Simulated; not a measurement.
For cubic perovskite LaAlO3 (cubic high-temperature phase), PBEsol (PAW) gives:

* **equilibrium lattice constant a**: 3.772 Å
* **bulk modulus**: 208 GPa
* **band gap at the measured cell**: 3.39 eV
* **electronic dielectric constant ε∞**: 4.87
* **elastic constant C11**: 360 GPa
* **elastic constant C44**: 159 GPa
* **polycrystal shear modulus**: 140 GPa

Task: What does r²SCAN (PAW) give for the same quantities?

Result: 
- lattice constant a: 3.787 Å (rises by 0.4 %)
- bulk modulus: 212 GPa (goes up by 1.9 %)
- band gap at the measured cell: 3.98 eV (goes up by 0.59 eV)
- high-frequency dielectric constant: 4.45 (decreases by 8.6 %)
- elastic constant C11: 362 GPa (hardly moves)
- elastic constant C44: 169 GPa (increases by 6.3 %)
- Voigt–Reuss–Hill shear modulus: 144 GPa (grows by 2.9 %)

For comparison: bulk modulus 215 ± 4 GPa (measured, room temperature, no zero-point or thermal correction, cubic phase above 14 GPa, extrapolated to zero pressure; as tabulated in Guennou et al. (2011), arXiv:1105.1276).

Changes are worked out from the printed values.

Unless a cell is named, each level is at its own relaxed cell (PBEsol 10.73, r²SCAN 10.86 Å³/atom).

Spin–orbit coupling is included only where a level's name says +SOC; with heavier elements it mostly lowers gaps and can invert bands. Density-functional gaps are differences of (generalised) Kohn–Sham levels.

Caveats: the relaxation could not lower the start's symmetry, so the cell can be a saddle point above a distorted one (PBEsol, r²SCAN). The program's density-functional and Hartree–Fock values are scalar-relativistic unless marked +SOC, with PAW data made under PBE.
